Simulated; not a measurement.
Here is the system:

```
CELL_PARAMETERS angstrom
      3.76478     0.00000     0.00000
      0.00000     3.76478     0.00000
      0.00000     0.00000     3.85965
ATOMIC_POSITIONS crystal
  N  0.00000 0.00000 0.00000
  Cu 0.50000 0.00000 0.00000
  Cu 0.00000 0.00000 0.50000
  Cu 0.00000 0.50000 0.00000
```

No spin polarisation.

Computed with PBEsol (PAW, no spin-orbit coupling), earlier PAW set. Settings: 12×12×12 k-points, 0.05 eV Fermi–Dirac smearing.

Problem. Estimate the gap character.

Solution. Indirect, A → R.

Problem. What is the computed electron mass?

Solution. 2.4 mₑ along x, 0.14 mₑ across (at R).

Problem. What is the computed space group?

Solution. P4/mmm (No. 123).

The cells carry an imposed strain or load. Effective masses come from finite differences of ±0.01 Å⁻¹. Stability against distortions was not tested. All final runs are without spin polarisation. The cell was made from Cu3N (space group Pm-3m, No. 221) by this change: uniaxial strain ε_zz = +2.52 %. A zero or small gap of Cu3N can be the functional's error rather than a property of the material.
